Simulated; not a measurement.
## One base run on Ge₃N₄ (Fd-3m, 14 atoms in the cell) and variants with one or two settings moved

```
Ge3N4
1.0
    0.00000     4.18866     4.18866
    4.18866     0.00000     4.18866
    4.18866     4.18866     0.00000
Ge N
6 8
Direct
  0.62500   0.62500   0.62500
  0.12500   0.62500   0.62500
  0.62500   0.62500   0.12500
  0.62500   0.12500   0.62500
  0.00000   0.00000   0.00000
  0.25000   0.25000   0.25000
  0.38316   0.85052   0.38316
  0.86684   0.86684   0.86684
  0.85052   0.38316   0.38316
  0.86684   0.86684   0.39948
  0.38316   0.38316   0.85052
  0.39948   0.86684   0.86684
  0.38316   0.38316   0.38316
  0.86684   0.39948   0.86684
```

Base run A: HSE06, PAW files made with PBE, self-consistent single point.

Its settings: basis.ecutwfc = 30.9 Ry; kpoints.mp_grid.grid = 3 3 3; hamiltonian.xc = hse06; hamiltonian.pseudopotentials = {kind: paw} (the program's default PAW files); scf.occupations.method = fixed.

The starting cell comes from a database of computed structures (which also holds hypothetical and non-ambient phases and stackings), without a prior relaxation at this level. Its lattice was rescaled by a random factor within 2.5 % of one. In the base run, with a pressure of about -15 GPa the cell is away from its equilibrium volume at this level. The program's pressure includes its estimate of the finite-basis (Pulay) stress.

ΔF is the free energy per atom less that of run A. A dash stands where there is no value to compare (another energy zero or no entropy term, no result, no spin, no clean gap, or a mesh too coarse for one). Absolute energies have different zeros for different potentials, functionals, Hubbard and dispersion terms and are not compared across them.

Run A gave: pressure (GPa) -15.35; largest force (eV/Å) 0.237; gap on the mesh (eV) 2.891.

Runs:
- B: hamiltonian.xc: hse06 → pbe [PBE]
- C: hamiltonian.xc: hse06 → pbe0 [PBE0]
- D: scf.convergence.dr2_threshold: default (1e-07 eV) → 0.0001 eV
- E: scf.mixing.algorithm: default (the program chose MSR1) → broyden; scf.mixing.ndim: default → 3
- F: basis.precision: default → f64
- G: scf.mixing.algorithm: default (the program chose MSR1) → broyden; scf.mixing.beta: default → 0.1
- H: scf.mixing.preconditioner: default (the program chose none) → kerker

**Question.** What does run B change against A?

**Answer.** The pressure goes from -15.35 to -4.79 GPa, the largest force goes from 0.237 to 0.122 eV/Å and the gap on the mesh goes from 2.891 to 1.592 eV.

**Question.** What does run C change against A?

**Answer.** The pressure goes from -15.35 to -15.51 GPa, the largest force moves little (0.237 to 0.233 eV/Å) and the gap on the mesh goes from 2.891 to 3.597 eV.

```json
[
 {"run": "A", "ΔF (meV/atom)": "0.00", "pressure (GPa)": "-15.35", "largest force (eV/Å)": "0.237", "gap on the mesh (eV)": "2.891"},
 {"run": "B", "ΔF (meV/atom)": "–", "pressure (GPa)": "-4.79", "largest force (eV/Å)": "0.122", "gap on the mesh (eV)": "1.592"},
 {"run": "C", "ΔF (meV/atom)": "–", "pressure (GPa)": "-15.51", "largest force (eV/Å)": "0.233", "gap on the mesh (eV)": "3.597"},
 {"run": "D", "ΔF (meV/atom)": "0.00", "pressure (GPa)": "-15.35", "largest force (eV/Å)": "0.237", "gap on the mesh (eV)": "2.891"},
 {"run": "E", "ΔF (meV/atom)": "0.00", "pressure (GPa)": "-15.35", "largest force (eV/Å)": "0.237", "gap on the mesh (eV)": "2.891"},
 {"run": "F", "ΔF (meV/atom)": "0.00", "pressure (GPa)": "-15.35", "largest force (eV/Å)": "0.237", "gap on the mesh (eV)": "2.891"},
 {"run": "G", "ΔF (meV/atom)": "0.00", "pressure (GPa)": "-15.35", "largest force (eV/Å)": "0.237", "gap on the mesh (eV)": "2.891"},
 {"run": "H", "ΔF (meV/atom)": "0.00", "pressure (GPa)": "-15.35", "largest force (eV/Å)": "0.237", "gap on the mesh (eV)": "2.891"}
]
```

Keys are those of the program.
